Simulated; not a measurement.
Worked example: self-consistent single point of VOF (R-3m, 6 atoms in the cell) in the unnamed code

Level of theory: LDA (PW92), PAW files made with PBE (plane waves; the unnamed code).

The input file:

Unnamed-code input:
```yaml
# VOF
crystal:
  lattice:
    - [1.72039500, 0.99327100, 6.02031000]
    - [-1.72039500, 0.99327100, 6.02031000]
    - [0.00000000, -1.98654100, 6.02031000]
  atoms:
    - { symbol: V, position_ang: [0.00000000, 0.00000024, 4.32487030], spin: 2.0 }
    - { symbol: V, position_ang: [0.00000000, 0.00000076, 13.73605970], spin: 2.0 }
    - { symbol: O, position_ang: [0.00000000, 0.00000012, 2.25599077] }
    - { symbol: O, position_ang: [0.00000000, 0.00000088, 15.80493923] }
    - { symbol: F, position_ang: [-0.00000000, 0.00000037, 6.74310240] }
    - { symbol: F, position_ang: [-0.00000000, 0.00000063, 11.31782760] }
basis:
  ecutwfc: 420.0
kpoints:
  mp_grid:
    grid: [6, 6, 6]
hamiltonian:
  xc: lda
  pseudopotentials:
    paw: { folder: ./paw }
    kind: paw
magnetization:
  spin_polarized: true
scf:
  occupations:
    method: fermi_dirac
    width: 0.02
output:
  forces: true
  eigenvalues: true
  stress: true
```

The program printed (abridged):

```
WARN dft: RAYON_NUM_THREADS=1 ignored (pool sized by the plan → 1); use --threads N
basis.fft_grid_basis auto: the FFT boxes are laid along the combinations [[1, 0, -1], [0, 1, -1], [0, 0, 1]] of the cell's own vectors, 3.441, 3.441 and 6.340 …
Pseudopotentials: kind: paw
Pseudopotential: V, paw, valence charge 13
Pseudopotential: O, paw, valence charge 6
Pseudopotential: F, paw, valence charge 7
Crystal: 6 atoms, lattice volume = 61.726 Å³
Basis set: ecut = 420 eV, 1203 PW (Γ), FFT grids on a1−a3, a2−a3, a3
Bands: 34, of which v1, the nominal top of the filled ones, is band 26 counted from 1 (25 counted from 0)
Symmetry: 12 space group operations
Space group: R-3m (ITA 166), of the structure as read, at distance tolerance 4.0e-5 Å
Magnetic group: BNS 166.97 (UNI 1327), of the structure as read, at distance tolerance 4.0e-5 Å
k-points: 32 of 216
PAW frozen core: V, regenerated for the run's functional, and the local potential with it
PAW frozen core: O, regenerated for the run's functional, and the local potential with it
PAW frozen core: F, regenerated for the run's functional, and the local potential with it
Initial density: superposition of atomic densities (chi_scale 0.1, normalization cell, long waves kept (reshape's long-wave potential 0.62 eV rms))
Starting moments: Σ|m| = 4 μB on 2 of 6 sites
Initial wavefunctions: pseudopotential atomic-orbital guess
Eigensolver: davidson
Functional: x = slater, c = lda
SCF iter   1: F=—  HF=-8433.415524 eV  |F-HF|=—  |Δ(HF+E_count)|=         —  Δρ=2.17e-1 (↑2.17e-1 ↓1.52e-1)  dr2=1.13e2  dr2_m=1.18e0  M=4.000 μB ∫|m|=5.199 μB  β_m=0.30  ethr=3.10e-3  ⟨swp⟩=6.2  Hψ=8145  notcnv=0
Mixer restart at iter 1: flushing history
all-band conjugate gradients solve this SCF's bands
preconditioner: auto → Resta (q_TF=auto, 2.651 Å⁻¹)
spin=Collinear: Resta preconditioning applied to the charge; magnetization (m = ρ↑ − ρ↓) channel mixes plain (no charge-response kernel on spin).
SCF iter   2: F=—  HF=-8424.508199 eV  |F-HF|=—  |Δ(HF+E_count)|=    8.91e0  Δρ=5.05e-2 (↑5.05e-2 ↓2.99e-2)  dr2=5.39e0  dr2_m=2.74e-1  M=4.000 μB ∫|m|=4.343 μB  β_m=0.31  ethr=3.10e-3  ⟨swp⟩=3.8  Hψ=5666  notcnv=0  defer=200
SCF iter   3: F=—  HF=-8423.651546 eV  |F-HF|=—  |Δ(HF+E_count)|=   8.57e-1  Δρ=3.56e-2 (↑3.56e-2 ↓2.17e-2)  dr2=3.46e0  dr2_m=1.27e-1  M=4.000 μB ∫|m|=4.341 μB  β_m=0.61  ethr=3.10e-3  ⟨swp⟩=2.2  Hψ=3060  notcnv=0  defer=175
SCF iter   4: F=—  HF=-8422.348207 eV  |F-HF|=—  |Δ(HF+E_count)|=    1.30e0  Δρ=7.87e-3 (↑7.87e-3 ↓7.66e-3)  dr2=2.75e-1  dr2_m=4.72e-3  M=4.000 μB ∫|m|=4.330 μB  β_m=0.80  ethr=3.10e-3  ⟨swp⟩=2.7  Hψ=4188  notcnv=0  defer=159
SCF iter   5: F=—  HF=-8422.292525 eV  |F-HF|=—  |Δ(HF+E_count)|=   5.57e-2  Δρ=6.25e-3 (↑6.25e-3 ↓4.59e-3)  dr2=5.55e-2  dr2_m=1.25e-3  M=4.000 μB ∫|m|=4.344 μB  β_m=0.67  ethr=5.29e-4  ⟨swp⟩=2.2  Hψ=3250  notcnv=0  defer=158
SCF iter   6: F=—  HF=-8422.286650 eV  |F-HF|=—  |Δ(HF+E_count)|=         —  Δρ=1.16e-3 (↑1.16e-3 ↓1.02e-3)  dr2=4.51e-3  dr2_m=9.57e-5  M=4.000 μB ∫|m|=4.332 μB  β_m=0.67  ethr=1.07e-4  ⟨swp⟩=2.3  Hψ=3814  notcnv=0  defer=158
Mixer restart at iter 6: flushing history
SCF iter   7: F=—  HF=-8422.286975 eV  |F-HF|=—  |Δ(HF+E_count)|=   3.25e-4  Δρ=7.23e-4 (↑7.23e-4 ↓5.93e-4)  dr2=2.13e-3  dr2_m=3.07e-5  M=4.000 μB ∫|m|=4.335 μB  β_m=0.83  ethr=8.67e-6  ⟨swp⟩=1.5  Hψ=2235  notcnv=0  defer=158
SCF iter   8: F=—  HF=-8422.287098 eV  |F-HF|=—  |Δ(HF+E_count)|=   1.23e-4  Δρ=5.06e-4 (↑5.06e-4 ↓3.87e-4)  dr2=4.33e-4  dr2_m=9.49e-6  M=4.000 μB ∫|m|=4.335 μB  β_m=0.76  ethr=4.10e-6  ⟨swp⟩=2.1  Hψ=3544  notcnv=0  defer=159
SCF iter   9: F=—  HF=-8422.287040 eV  |F-HF|=—  |Δ(HF+E_count)|=   5.81e-5  Δρ=1.45e-4 (↑1.45e-4 ↓1.35e-4)  dr2=4.42e-5  dr2_m=2.36e-6  M=4.000 μB ∫|m|=4.335 μB  β_m=0.87  ethr=8.33e-7  ⟨swp⟩=2.0  Hψ=3561  notcnv=0  defer=158
SCF iter  10: F=—  HF=-8422.287054 eV  |F-HF|=—  |Δ(HF+E_count)|=   1.44e-5  Δρ=1.27e-4 (↑1.27e-4 ↓9.73e-5)  dr2=2.16e-5  dr2_m=2.01e-7  M=4.000 μB ∫|m|=4.335 μB  β_m=0.83  ethr=8.49e-8  ⟨swp⟩=2.0  Hψ=3340  notcnv=0  defer=158
SCF iter  11: F=—  HF=-8422.287051 eV  |F-HF|=—  |Δ(HF+E_count)|=   2.48e-6  Δρ=2.17e-5 (↑1.73e-5 ↓2.17e-5)  dr2=1.10e-6  dr2_m=1.04e-8  M=4.000 μB ∫|m|=4.335 μB  β_m=0.91  ethr=4.15e-8  ⟨swp⟩=2.0  Hψ=3325  notcnv=0  defer=157
SCF iter  12: F=—  HF=-8422.287051 eV  |F-HF|=—  |Δ(HF+E_count)|=   3.19e-7  Δρ=9.22e-6 (↑9.22e-6 ↓5.37e-6)  dr2=1.00e-7  dr2_m=3.33e-9  M=4.000 μB ∫|m|=4.335 μB  β_m=0.96  ethr=2.12e-9  ⟨swp⟩=2.5  Hψ=3468  notcnv=0  defer=157
SCF iter  13: F=—  HF=-8422.287051 eV  |F-HF|=—  |Δ(HF+E_count)|=   3.85e-8  Δρ=2.34e-6 (↑2.34e-6 ↓1.88e-6)  dr2=9.09e-9  dr2_m=1.69e-10  M=4.000 μB ∫|m|=4.335 μB  β_m=0.98  ethr=1.93e-10  ⟨swp⟩=2.0  Hψ=3200  notcnv=0  defer=157
SCF iter  14: F=-8422.287051 eV  HF=-8422.287051 eV  |F-HF|=1.35e-9  |Δ(HF+E_count)|=  9.00e-10  Δρ=1.00e-6 (↑1.00e-6 ↓8.01e-7)  dr2=1.67e-9  dr2_m=1.78e-11  M=4.000 μB ∫|m|=4.335 μB  ethr=1.75e-11  ⟨swp⟩=6.0  Hψ=8243  notcnv=0
SCF 1 converged in 14 iterations: F = -8422.287051 eV  dr2 = 1.67e-9
SCF converged after 14 iterations
Magnetization: 4.0000 μB (28.0000 up, 24.0000 down)
Absolute magnetization: 4.3356 μB (∫|ρ↑−ρ↓|, with the PAW one-centre terms)
Spin contamination: 0.0326 ħ² per cell (⟨S²⟩ above its minimum at these occupations)
Per-site moments (μB) at R_I (Å): [(1.6263080101194949, 0.8514467021478885), (1.6263080101194947, 0.8514467021478885), (-0.06867708767502333, 0.8514467021478885), (-0.06867708767502334, 0.8514467021478885), (0.0025858621271489814, [...]
Free energy (F): -8422.287051 eV
Harris-Foulkes:  -8422.287051 eV  (|F-HF|=1.35e-9)
Internal energy: -8422.287051 eV  (E = F + TS)
E sigma→0 (E₀):  -8422.287051 eV
Entropy (-TS):   -0.000000 eV (-0.000 meV/atom)
Fermi energy:    10.972671 eV
--- Per-component energies (eV) ---
  E_band       = -468.251986
  E_kinetic    = 1310.200718
  E_local      = -3965.278456  (includes V_loc(G=0)·N_el)
  E_nonlocal   = 458.179587
  E_hartree    = 1524.223165
  E_xc         = -515.727806
  E_vxc        = -661.254296  (∫ρ·V_xc dr)
  E_paw        = -2833.597330  (= ΣΔE_a)
  E_vpaw       = -658.551428  (= ΣTr[D̂ρ^β])
  E_aug_tail   = 0.004809  (compensation charges beyond the density's cutoff)
  E_ewald      = -4401.404385
  E_core_change = 1.112647  (= ΣΔE_core)
  E_smearing   = -0.000000  (= −TS)
  E_closure    = 0.000000  (closes the sum)
  Σ components = -8422.287051   (vs F -8422.287051, Δ=0.00e0)
--- Forces (eV/Å), atoms counted from 1 ---
  atom   1  V      0.00000000    -0.00000001    -0.53813532
  atom   2  V     -0.00000000     0.00000001     0.53813532
  atom   3  O      0.00000000     0.00000000     0.17298846
  atom   4  O     -0.00000000    -0.00000000    -0.17298846
  atom   5  F      0.00000000     0.00000001     0.27627724
  atom   6  F     -0.00000000    -0.00000001    -0.27627724
  max |Σ_I F_I| component: 5.55e-17 eV/Å
--- Stress (GPa, compression-positive) ---
      -21.389129       0.000000       0.000000
        0.000000     -21.389129       0.000000
        0.000000       0.000000     -19.498199
  P = ⅓ Tr σ = -20.7588 GPa (-207.588 kbar)
  The stress holds the Pulay correction. Without it, at fixed plane waves, as pw.x and ABINIT print it: P = -21.5315 GPa
--- Band table (eV; the first three rows and the last of 64) ---
  k-point 0 ↑: bands = ["-54.4426", "-54.4336", "-28.6272", "-28.5593", "-28.5593", "-28.5452", "-28.5452", "-28.5317", "-14.0396", "-13.1255", "-8.6308", "-7.2934", "3.2043", "3.3450", "3.3450", "4.1658", "4.1658", "4.6170", "5.2229", "5.6844", [...]
  k-point 1 ↑: bands = ["-54.4405", "-54.4326", "-28.6203", "-28.5833", "-28.5658", "-28.5641", "-28.5493", "-28.5318", "-13.9509", "-13.1443", "-8.5309", "-7.3486", "3.1141", "3.4068", "3.4862", "3.9388", "4.1749", "4.3348", "5.4940", "5.6678", [...]
  k-point 2 ↑: bands = ["-54.4360", "-54.4309", "-28.6275", "-28.6268", "-28.5821", "-28.5738", "-28.5575", "-28.5398", "-13.7461", "-13.2208", "-8.2722", "-7.4849", "2.6909", "3.2977", "3.5304", "4.0115", "4.2591", "4.6879", "5.0736", "5.1625", [...]
  k-point 31 ↓: bands = ["-52.5306", "-52.5220", "-26.7305", "-26.7125", "-26.7125", "-26.6990", "-26.6990", "-26.6584", "-13.9834", "-13.1298", "-8.6478", "-7.3841", "3.7444", "3.7444", "3.7594", "4.0541", "4.0541", "4.3755", "5.5898", "6.1591", [...]
```

The run converged in 14 iterations.

The starting cell comes from a database of computed structures (which also holds hypothetical and non-ambient phases and stackings), without a prior relaxation at this level. The magnetic order is the one reached from the typed start; others were not searched systematically. With a pressure of about -21 GPa the cell is away from its equilibrium volume at this level. The unnamed code's pressure includes its estimate of the finite-basis (Pulay) stress. Without the estimate this run gives -21.53 GPa.
